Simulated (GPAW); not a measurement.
## A short convergence ladder for Rb (Im-3m, 1 atom in the cell)

```
CELL_PARAMETERS angstrom
     -2.83347     2.83347     2.83347
      2.83347    -2.83347     2.83347
      2.83347     2.83347    -2.83347
ATOMIC_POSITIONS crystal
  Rb 0.00000 0.00000 0.00000
```

Base method: LDA (Perdew-Wang 92), GPAW PAW datasets LDA (gpaw-data 1.0.1) (plane waves; GPAW).

Base settings: mode = pw; ecut = 600 eV; xc = LDA; kpts = 5 5 5; mesh shift (steps) = 0 0 0; occupations.name = fermi-dirac; occupations.width = 0.1 eV; nbands = -9; convergence.density = 1e-05 e/electron; convergence.energy = 1e-05 eV/electron.

The count of work is k-points × plane waves × bands × iterations; it is no time. Core times come from one kind of shared machine, to one figure; runs under 30 s give none.

**The size of a vacancy's supercell**

On Rb (Im-3m, 2 atoms in the cell), and larger cells.

Steps: 2 x 1 x 1 supercell, one Rb atom taken out, nothing relaxed; 2 x 2 x 1 supercell, one Rb atom taken out, nothing relaxed; and so on, with the mesh thinned in proportion.

Only quantities that move along the ladder and can be compared are tabulated.

| atoms | unrelaxed vacancy energy (eV) | count of work / last | core time / last (rough) |
|---|---|---|---|
| 2 | 0.279 | 0.11 | 0.06 |
| 4 | 0.343 | 0.21 | 0.1 |
| 8 | 0.396 | 0.18 | 0.1 |
| 12 | 0.389 | 1.0 | 1 |

Smallest size that holds the unrelaxed vacancy energy within 0.1 eV of the last step, with all finer ones: 4, at 0.21 of the last step's count of work and about 0.1 of the last step's time; the step before is off by 0.11 eV.

On the base run: the starting cell has typed, rounded lattice constants, without a prior relaxation at this level. Its lattice was rescaled by up to half a per cent.
